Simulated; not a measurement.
Worked example: self-consistent single point of ZnFe3C (Pm-3m, 5 atoms in the cell) in the unnamed code.

Computed with LDA (PW92), PAW files made with PBE (plane waves; the unnamed code).

```
ZnFe3C
1.0
    3.77289     0.00000     0.00000
    0.00000     3.77289     0.00000
    0.00000     0.00000     3.77289
Zn Fe C
1 3 1
Direct
  0.00000   0.00000   0.00000
  0.50000   0.00000   0.50000
  0.00000   0.50000   0.50000
  0.50000   0.50000   0.00000
  0.50000   0.50000   0.50000
```
Moments meant for the start (each program seeds them in its own way; μB, in the order of the atoms Zn Fe Fe Fe C): 0.0 4.0 4.0 4.0 0.0.

Reference input (self-consistent single point, DFT, PBEsol, plane waves, PAW files made with PBE): kpoints.mp_grid.grid = 7 7 7; hamiltonian.xc = pbesol; hamiltonian.pseudopotentials = {kind: paw} (the program's default PAW files); magnetization.spin_polarized = true; scf.occupations.method = fermi_dirac; scf.occupations.width = 0.136 eV. This run's input differs from it in these lines:

Unnamed-code input:
```diff
@@ -15,3 +15,3 @@
 hamiltonian:
-  xc: pbesol
+  xc: lda
   pseudopotentials:
```

The program printed (abridged):

```
SCF iter   1: F=—  HF=-16751.010595 eV  |F-HF|=—  |Δ(HF+E_count)|=         —  Δρ=1.98e-1 (↑1.98e-1 ↓1.31e-1)  dr2=9.11e0  dr2_m=1.21e1  M=5.767 μB ∫|m|=6.161 μB  β_m=0.30  ethr=3.10e-3  ⟨swp⟩=6.3  Hψ=7219  notcnv=0  defer=14
Mixer restart at iter 1: flushing history
all-band conjugate gradients solve this SCF's bands
preconditioner: auto → Kerker (q_TF=auto, 2.809 Å⁻¹)
   [... lines left out ...]
SCF iter  13: F=—  HF=-16749.479813 eV  |F-HF|=—  |Δ(HF+E_count)|=   4.65e-8  Δρ=3.56e-6 (↑1.95e-6 ↓3.56e-6)  dr2=9.41e-9  dr2_m=1.73e-9  M=3.936 μB ∫|m|=4.463 μB  β_m=0.94  ethr=3.68e-10  ⟨swp⟩=2.2  Hψ=3179  notcnv=0  defer=108
SCF iter  14: F=-16749.479813 eV  HF=-16749.479813 eV  |F-HF|=3.67e-9  |Δ(HF+E_count)|=   4.17e-9  Δρ=1.40e-6 (↑1.29e-6 ↓1.40e-6)  dr2=4.63e-9  dr2_m=2.33e-11  M=3.936 μB ∫|m|=4.463 μB  ethr=1.47e-11  ⟨swp⟩=8.7  Hψ=7101  notcnv=0
SCF 1 converged in 14 iterations: F = -16749.479813 eV  dr2 = 4.63e-9
Magnetization: 3.9360 μB (33.9680 up, 30.0320 down)
Absolute magnetization: 4.4698 μB (∫|ρ↑−ρ↓|, with the PAW one-centre terms)
Spin contamination: 0.0560 ħ² per cell (⟨S²⟩ above its minimum at these occupations)
Per-site moments (μB) at R_I (Å): [(-0.046495827124050204, 1.1004823927642517), (1.260072486870427, 0.7781585625), (1.2600724868704278, 0.7781585625), (1.260072486870428, 0.7781585625), (-0.1066731798190534, 0.7781585625)]
Free energy (F): -16749.479813 eV
Internal energy: -16749.201700 eV  (E = F + TS)
E sigma→0 (E₀):  -16749.340756 eV
Entropy (-TS):   -0.278113 eV (-55.623 meV/atom)
Fermi energy:    15.747304 eV
--- Forces (eV/Å), atoms counted from 1 ---
  atom   1  Zn     0.00000000    -0.00000000     0.00000000
   [... zero for the other atoms too ...]
--- Stress (GPa, compression-positive) ---
      -15.948813       0.000000       0.000000
        0.000000     -15.948813       0.000000
       -0.000000       0.000000     -15.948813
  P = ⅓ Tr σ = -15.9488 GPa (-159.488 kbar)
  The stress holds the Pulay correction. Without it, at fixed plane waves, as pw.x and ABINIT print it: P = -16.1279 GPa
```

The run converged in 14 iterations. Against the reference run the pressure goes from -8.88 to -15.95 GPa and the size of the net moment goes from 0.83 to 0.79 μB/atom.

The starting cell comes from a database of computed structures (which also holds hypothetical and non-ambient phases and stackings), without a prior relaxation at this level. The magnetic order is the one reached from the typed start; others were not searched systematically. With a pressure of about -16 GPa the cell is away from its equilibrium volume at this level. The unnamed code's pressure includes its estimate of the finite-basis (Pulay) stress.
